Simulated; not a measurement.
Consider this model of amorphous Ge$_{12}$Sb$_{12}$Te$_{30}$Ni$_{3}$.

```yaml
crystal:
  lattice:
    - [11.23572, 0.44475, -0.55145]
    - [0.44475, 12.72248, 0.45679]
    - [-0.55145, 0.45679, 11.30556]
  atoms:
    - { symbol: Ge, position: [0.99275, 0.74836, 0.13991] }
    - { symbol: Ge, position: [0.16121, 0.57833, 0.96056] }
    - { symbol: Ge, position: [0.06753, 0.84612, 0.65916] }
    - { symbol: Ge, position: [0.17898, 0.53667, 0.30722] }
    - { symbol: Ge, position: [0.45751, 0.40131, 0.53095] }
    - { symbol: Ge, position: [0.26134, 0.19029, 0.36806] }
    - { symbol: Ge, position: [0.91716, 0.40006, 0.64645] }
    - { symbol: Ge, position: [0.57997, 0.43921, 0.21956] }
    - { symbol: Ge, position: [0.27178, 0.56733, 0.64760] }
    - { symbol: Ge, position: [0.94588, 0.14340, 0.52334] }
    - { symbol: Ge, position: [0.50318, 0.37429, 0.89269] }
    - { symbol: Ge, position: [0.56072, 0.22488, 0.06515] }
    - { symbol: Sb, position: [0.73606, 0.94094, 0.03171] }
    - { symbol: Sb, position: [0.96499, 0.30604, 0.31969] }
    - { symbol: Sb, position: [0.49482, 0.67095, 0.67945] }
    - { symbol: Sb, position: [0.79106, 0.20518, 0.74627] }
    - { symbol: Sb, position: [0.26002, 0.18811, 0.03218] }
    - { symbol: Sb, position: [0.89978, 0.63149, 0.37292] }
    - { symbol: Sb, position: [0.10314, 0.17165, 0.74082] }
    - { symbol: Sb, position: [0.69364, 0.90095, 0.37530] }
    - { symbol: Sb, position: [0.42966, 0.86540, 0.34056] }
    - { symbol: Sb, position: [0.72406, 0.69932, 0.54769] }
    - { symbol: Sb, position: [0.00415, 0.92132, 0.32261] }
    - { symbol: Sb, position: [0.74696, 0.60706, 0.95169] }
    - { symbol: Te, position: [0.42015, 0.17023, 0.56769] }
    - { symbol: Te, position: [0.96773, 0.73134, 0.91040] }
    - { symbol: Te, position: [0.17548, 0.76215, 0.46147] }
    - { symbol: Te, position: [0.11939, 0.37283, 0.52564] }
    - { symbol: Te, position: [0.49143, 0.56114, 0.98214] }
    - { symbol: Te, position: [0.27550, 0.38713, 0.79670] }
    - { symbol: Te, position: [0.73601, 0.09102, 0.22373] }
    - { symbol: Te, position: [0.51310, 0.61999, 0.41005] }
    - { symbol: Te, position: [0.28080, 0.67102, 0.15630] }
    - { symbol: Te, position: [0.32544, 0.02031, 0.89460] }
    - { symbol: Te, position: [0.16466, 0.89807, 0.12956] }
    - { symbol: Te, position: [0.26642, 0.73026, 0.80684] }
    - { symbol: Te, position: [0.31477, 0.37218, 0.24482] }
    - { symbol: Te, position: [0.77484, 0.43730, 0.41218] }
    - { symbol: Te, position: [0.98218, 0.60267, 0.66547] }
    - { symbol: Te, position: [0.18202, 0.02180, 0.55947] }
    - { symbol: Te, position: [0.96442, 0.01250, 0.84191] }
    - { symbol: Te, position: [0.41572, 0.08982, 0.23666] }
    - { symbol: Te, position: [0.68547, 0.69247, 0.16916] }
    - { symbol: Te, position: [0.63428, 0.42571, 0.71465] }
    - { symbol: Te, position: [0.76075, 0.33913, 0.09410] }
    - { symbol: Te, position: [0.80575, 0.97905, 0.59271] }
    - { symbol: Te, position: [0.45470, 0.89222, 0.59214] }
    - { symbol: Te, position: [0.60373, 0.11624, 0.86467] }
    - { symbol: Te, position: [0.04358, 0.11558, 0.13458] }
    - { symbol: Te, position: [0.61108, 0.25156, 0.43996] }
    - { symbol: Te, position: [0.67606, 0.80740, 0.81569] }
    - { symbol: Te, position: [0.96454, 0.32216, 0.88940] }
    - { symbol: Te, position: [0.49505, 0.87107, 0.04988] }
    - { symbol: Te, position: [0.98721, 0.51012, 0.15521] }
    - { symbol: Ni, position: [0.83732, 0.81292, 0.24365] }
    - { symbol: Ni, position: [0.10862, 0.57700, 0.49007] }
    - { symbol: Ni, position: [0.07759, 0.10510, 0.36373] }
```

Computed with PBE-D3(BJ), scalar-relativistic without spin-orbit coupling, PAW (unnamed code default set, large-core Te) (plane waves to 420 eV). Neutral PBE cell, which sets pressure and energy at the geometry relaxed on one k-point: sampling: a 2×2×2 Γ-centred mesh; Fermi-Dirac width 0.01 eV; collinear spin, started from moments on atoms; no Hubbard U, moments started parallel, and no other order was tried.

Preparation: random packing, a CHGNet melt and quench, and a DFT relaxation. The hot cell was widened where its pressure passed 15 GPa and brought back towards the set density. It is the lowest in DFT energy of 3 quenches. It is a model cell: composition and starting density were chosen by hand, and all elements were melted together. The geometry includes D3(BJ) dispersion. Its density started from a set value of 5.90 and ended at 6.55 g/cm³. Cooling (nominally 63 K/ps over its main leg) ran many orders faster than in experiment, which tends to leave more defects and strain. Values belong to this one cell and scatter from quench to quench. Volume and shape were free in the relaxation.

Q: Give the pressure and the spacing of the highest filled and lowest empty levels.

A: 
| Quantity | Result |
|---|---|
| Pressure on a 2×2×2 Γ-centred mesh | 0.31 GPa |
| Largest force and stress component on that mesh (the relaxation ran on one k-point at (1/4, 1/4, 1/4)) | 0.24 eV/Å and 0.5 GPa |
| Gap on a 2×2×2 Γ-centred mesh (PBE) | none: the bands overlap by 0.07 eV |
| Net moment | 0.00 μB |

The levels at the Fermi energy are partly filled. A closed spacing in one fast-quenched cell at PBE doesn't show the material to be a metal.

Bonds are counted up to Ge-Ge 2.85 Å, Ge-Sb 3.11 Å, Ge-Te 3.08 Å, Ge-Ni 2.68 Å, Sb-Sb 3.30 Å, Sb-Te 3.34 Å, Sb-Ni 2.89 Å, Te-Te 3.31 Å, Te-Ni 2.88 Å, Ni-Ni 2.73 Å.
